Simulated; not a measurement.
Migration barriers of interstitials in covalent semiconductors: PBE bands (plane waves to 420 eV, PAW, climbing-image NEB) beside r2SCAN single points (500 eV) at the PBE geometries. Forward barriers of single hops from the lowest site run, static nuclei, no finite-size correction. The rows are a random draw from the bands that converged and passed our checks of state and shape. Saddle orders were checked for a part of the study's bands only and are not shown. Charge states are imposed.

| Defect | Route | Hop (Å), direction in the unit cell | End over start, densest mesh run (eV) | Cell and PBE mesh | r2SCAN k-points | PBE (eV) |
|---|---|---|---|---|---|---|
| interstitial Be in 3C silicon carbide, charge +2 | Be moves farthest | 3.10 along (0.00, 0.50, 0.50) | 0.00 | 64 sites, 2×2×2 shifted | same mesh | 2.45 |
| interstitial Li in zinc-blende GaP, charge +1 | Li moves farthest | 2.39 along (0.25, 0.25, -0.25) | 0.22 | 64 sites, one k-point at (0.250, 0.250, 0.250) | same mesh | 0.60 |
| interstitial Al in zinc-blende AlAs, charge +3 | Al moves farthest | 2.46 along (0.24, 0.25, -0.25) | 0.67 | 64 sites, one k-point at (0.250, 0.250, 0.250) | same mesh | 0.99 |
| interstitial O in zinc-blende InP, charge 0 | O moves farthest | 1.21 along (0.14, 0.00, -0.15) | 0.00 | 64 sites, one k-point at (0.250, 0.250, 0.250) | same mesh | 1.06 |
| interstitial Li in zinc-blende AlAs, charge +1 | Li moves farthest | 2.49 along (-0.25, 0.25, 0.25) | 0.28 | 64 sites, one k-point at (0.250, 0.250, 0.250) | same mesh | 0.62 |
| interstitial Be in 4H silicon carbide, charge +2 | Be moves farthest | 2.88 along (0.67, 0.33, -0.22) | 0.80 | 72 sites, Γ | same mesh | 2.56 |
| interstitial Zn in zinc-blende AlAs, charge +2 | Zn moves farthest | 2.45 along (0.24, 0.24, -0.26) | 0.44 | 64 sites, one k-point at (0.250, 0.250, 0.250) | same mesh | 0.49 |
| interstitial Zn in zinc-blende AlAs, charge +2 | Zn moves farthest | 2.46 along (0.24, 0.24, -0.26) | 0.44 | 64 sites, one k-point at (0.250, 0.250, 0.250) | same mesh | 0.49 |

What does r2SCAN give for each row, and how does it differ from PBE over these rows?

In the order of the rows: 2.61, 0.63, 1.11, 1.07, 0.67, 2.72, 0.57, 0.56 eV. Against PBE it lies higher in 7 of 8 rows and lower in 0 (differences over 0.03 eV). The mean difference is +0.09 eV (median +0.08) and the mean size 0.09 eV; the largest, +0.16 eV, is in row 6.
